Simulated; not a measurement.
Start of a relaxation of (CsPbCl3)3/(CsGeI3)6 cubic perovskite (001) superlattice on CsPbCl3 (CsPbCl3 and CsGeI3 held in this type, which need not be the stable form; untilted, as the cell's symmetry holds it, where a distortion can lie lower):

```xyz
45
Lattice="5.7332 0.0000 0.0000 0.0000 5.7332 0.0000 0.0000 0.0000 54.2523" Properties=species:S:1:pos:R:3 pbc="T T T"
Cs     0.0000     0.0000     0.0000
Cl     2.8666     2.8666     0.0000
Pb     2.8666     2.8666     2.8666
Cl     2.8666     0.0000     2.8666
Cl     0.0000     2.8666     2.8666
Cs     0.0000     0.0000     5.7332
Cl     2.8666     2.8666     5.7332
Pb     2.8666     2.8666     8.5998
Cl     2.8666     0.0000     8.5998
Cl     0.0000     2.8666     8.5998
Cs     0.0000     0.0000    11.4664
Cl     2.8666     2.8666    11.4664
Pb     2.8666     2.8666    14.3330
Cl     2.8666     0.0000    14.3330
Cl     0.0000     2.8666    14.3330
Cs     0.0000     0.0000    17.3102
I      2.8666     2.8666    17.3102
Ge     2.8666     2.8666    20.3979
I      2.8666     0.0000    20.3979
I      0.0000     2.8666    20.3979
Cs     0.0000     0.0000    23.4856
I      2.8666     2.8666    23.4856
Ge     2.8666     2.8666    26.5734
I      2.8666     0.0000    26.5734
I      0.0000     2.8666    26.5734
Cs     0.0000     0.0000    29.6611
I      2.8666     2.8666    29.6611
Ge     2.8666     2.8666    32.7488
I      2.8666     0.0000    32.7488
I      0.0000     2.8666    32.7488
Cs     0.0000     0.0000    35.8365
I      2.8666     2.8666    35.8365
Ge     2.8666     2.8666    38.9243
I      2.8666     0.0000    38.9243
I      0.0000     2.8666    38.9243
Cs     0.0000     0.0000    42.0120
I      2.8666     2.8666    42.0120
Ge     2.8666     2.8666    45.0997
I      2.8666     0.0000    45.0997
I      0.0000     2.8666    45.0997
Cs     0.0000     0.0000    48.1874
I      2.8666     2.8666    48.1874
Ge     2.8666     2.8666    51.2752
I      2.8666     0.0000    51.2752
I      0.0000     2.8666    51.2752
```

Level of theory: PBE (plane waves to 420 eV, PAW). Scalar-relativistic, without spin–orbit coupling. Its k-point mesh 4×4×1, Fermi–Dirac width 0.01 eV.

Held fixed: cell quantities a, b, angles; free forces relaxed under 0.02 eV/Å.

Task: What does it relax into, and how much energy is released?

Result: The energy falls by 0.688 eV, and the end has space group P4mm, which the start had and the run cannot lower.

```xyz
45
Lattice="5.7332 0.0000 0.0000 0.0000 5.7332 0.0000 0.0000 0.0000 56.3553" Properties=species:S:1:pos:R:3 pbc="T T T"
Cs     0.0000     0.0000     0.2810
Cl     2.8666     2.8666    -0.1055
Pb     2.8666     2.8666     3.0050
Cl     2.8666     0.0000     2.7135
Cl     0.0000     2.8666     2.7135
Cs     0.0000     0.0000     6.2079
Cl     2.8666     2.8666     5.7412
Pb     2.8666     2.8666     8.8014
Cl     2.8666     0.0000     8.5199
Cl     0.0000     2.8666     8.5199
Cs     0.0000     0.0000    12.0402
Cl     2.8666     2.8666    11.5583
Pb     2.8666     2.8666    14.5993
Cl     2.8666     0.0000    14.3012
Cl     0.0000     2.8666    14.3012
Cs     0.0000     0.0000    18.0906
I      2.8666     2.8666    17.7436
Ge     2.8666     2.8666    21.5495
I      2.8666     0.0000    21.0369
I      0.0000     2.8666    21.0369
Cs     0.0000     0.0000    24.3832
I      2.8666     2.8666    24.3327
Ge     2.8666     2.8666    28.0160
I      2.8666     0.0000    27.4897
I      0.0000     2.8666    27.4897
Cs     0.0000     0.0000    30.8288
I      2.8666     2.8666    30.7954
Ge     2.8666     2.8666    34.4897
I      2.8666     0.0000    33.9596
I      0.0000     2.8666    33.9596
Cs     0.0000     0.0000    37.2858
I      2.8666     2.8666    37.2692
Ge     2.8666     2.8666    40.9493
I      2.8666     0.0000    40.4152
I      0.0000     2.8666    40.4152
Cs     0.0000     0.0000    43.7444
I      2.8666     2.8666    43.7265
Ge     2.8666     2.8666    47.4247
I      2.8666     0.0000    46.8931
I      0.0000     2.8666    46.8931
Cs     0.0000     0.0000    50.2359
I      2.8666     2.8666    50.2035
Ge     2.8666     2.8666    53.8358
I      2.8666     0.0000    53.3598
I      0.0000     2.8666    53.3598
```
